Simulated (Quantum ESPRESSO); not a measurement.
# Convergence test for LaSbIr (Pnma, 12 atoms in the cell)

```xyz
12
Lattice="7.5243 0.0000 0.0000 0.0000 4.6077 0.0000 0.0000 0.0000 7.9583" Properties=species:S:1:pos:R:3 pbc="T T T"
La     3.8990     1.1519     6.4370
La     3.6254     3.4558     1.5212
La     7.3875     3.4558     2.4579
La     0.1368     1.1519     5.5004
Sb     5.0662     1.1519     3.2980
Sb     2.4581     3.4558     4.6603
Sb     6.2203     3.4558     7.2771
Sb     1.3040     1.1519     0.6811
Ir     6.0133     1.1519     0.7380
Ir     1.5110     3.4558     7.2203
Ir     5.2732     3.4558     4.7171
Ir     2.2511     1.1519     3.2412
```

Method of the run: PBEsol, GBRV 1.5 ultrasoft (PBESOL) pseudopotentials (plane waves; Quantum ESPRESSO).

The starting cell comes from a database of computed structures (which also holds hypothetical and non-ambient phases and stackings), without a prior relaxation at this level. Its lattice was rescaled by a random factor within 2.5 % of one. Spin polarisation is off.

Held fixed: ecutwfc = 40 Ry; ecutrho = 320 Ry; occupations = smearing; smearing = gauss; degauss = 0.0147 Ry; conv_thr = 1e-09 Ry; mixing_beta = 0.3.

One setting was refined from run 1 to run 6; energies are per atom, relative to the last run.

| run | ΔF (meV/atom) | pressure (GPa) | largest force (eV/Å) | k-points | plane waves |
|---|---|---|---|---|---|
| 1 | -52.5 | -0.43 | 1.594 | 1 | 7936 |
| 2 | 51.1 | -2.32 | 0.958 | 1 | 7968 |
| 3 | 18.7 | -1.34 | 0.327 | 1 | 7953 |
| 4 | 1.46 | -1.71 | 0.209 | 2 | 7956 |
| 5 | 1.33 | -1.64 | 0.129 | 2 | 7958 |
| 6 | 0.00 | -1.72 | 0.065 | 12 | 7980 |

Task: The setting refined was the k-point mesh, shifted by half a step along each axis; the table counts the points left after symmetry. Give a series of meshes that fits the table.

Result: This is not unique; one that fits is K_POINTS, over automatic 1 1 1 1 1 1, automatic 1 2 1 1 1 1, automatic 2 2 2 1 1 1, automatic 2 3 2 1 1 1, automatic 2 4 2 1 1 1, automatic 3 5 3 1 1 1.
